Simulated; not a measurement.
A periodic model of amorphous Ti16O32:

```xyz
48
Lattice="8.4832 0.0000 0.0000 0.0000 8.4832 0.0000 0.0000 0.0000 8.4832" Properties=species:S:1:pos:R:3 pbc="T T T"
Ti     2.8691     2.6761     5.6632
Ti     6.1771     1.0818     1.4805
Ti     7.9712     4.2364     5.3356
Ti     7.4029     7.2461     6.1450
Ti     2.8342     5.4990     4.2246
Ti     1.4825     0.0851     4.2836
Ti     3.5405     6.3337     7.3531
Ti     3.4223     1.7434     2.1620
Ti     6.1029     1.3742     6.5590
Ti     0.2910     2.6532     2.4040
Ti     1.9713     7.4218     1.2809
Ti     2.4585     3.8945     0.2756
Ti     7.7624     5.4183     0.4445
Ti     1.2053     0.8343     7.6995
Ti     5.6313     4.3676     3.3972
Ti     5.0629     6.7822     1.5022
O      4.4117     5.8066     3.0204
O      6.4671     7.8150     1.9692
O      4.4192     2.0987     6.2000
O      3.8308     2.8650     0.6615
O      7.7575     5.5227     7.0133
O      3.9762     8.3857     1.6902
O      3.2746     6.6406     5.4928
O      0.2406     7.2800     5.0090
O      3.9343     3.9521     4.4321
O      2.0654     3.2330     2.2789
O      2.9355     1.4379     3.9334
O      6.0367     8.3362     5.5672
O      5.2651     2.2770     2.6560
O      5.6325     1.0285     8.2507
O      1.6986     0.8635     1.1315
O      5.1961     6.6405     8.0621
O      7.7269     1.9071     1.1114
O      0.2888     1.1478     3.5135
O      0.4487     4.1606     0.7444
O      6.4480     5.2726     4.7821
O      2.2848     7.7456     7.7864
O      6.2949     5.1093     1.6062
O      1.7213     2.6430     7.4540
O      1.3726     4.3213     4.9632
O      2.9742     5.8269     0.7761
O      0.2841     6.8402     0.9665
O      7.9884     0.1751     7.2418
O      7.3270     2.7691     6.1120
O      3.1901     4.5525     7.0881
O      1.8044     0.9345     5.9095
O      2.0376     7.0403     3.1554
O      7.6171     3.6325     3.4684
```

Method: PBE, scalar-relativistic without spin-orbit coupling (plane waves to 420 eV, PAW).

A CHGNet melt-quench gave the starting glass, which DFT then relaxed. O atoms were pushed apart under 1.9 Å during the dynamics, to hinder bonds among them. The hot cell started wider than the set density and was brought back towards it in steps. It is the lowest in DFT energy of 2 quenches. It is a model cell: composition and starting density were chosen by hand, and all elements were melted together. No dispersion term was used. Its density started from a set value of 3.76 and ended at 3.48 g/cm³. Cooling (nominally 240 K/ps over its main leg) ran many orders faster than in experiment, which tends to leave more defects and strain. One small periodic cell is one sample of the glass; other quenches scatter about these values. The volume was free in the relaxation, at fixed shape. Stress components on the final sampling reach 2.5 GPa.

Neighbours within Ti-Ti 3.12 Å, Ti-O 2.66 Å, O-O 1.58 Å count as bonded. Two cations that share two anions don't count as bonded, nor two that share one unless they lie closer than Ti-Ti 3.04 Å.

**Question.** Give the coordination numbers, mean bond lengths and angles.

**Answer.** 
- Mean coordination of Ti by anions = 5.44 (1 with 4, 8 with 5, 6 with 6, 1 with 7)
- Mean coordination of O = 2.72 (12 with 2, 17 with 3, 3 with 4)
- Mean Ti-O bond = 1.981 Å (spread 0.184 Å, 87 counted)
- Bond angle at Ti = mean 104.6°, spread 27.6°
- Bond angle at O = mean 118.4°, spread 21.8°

**Question.** List the pairs of like atoms that count as bonded by the rules above.

**Answer.** There are none by these rules.
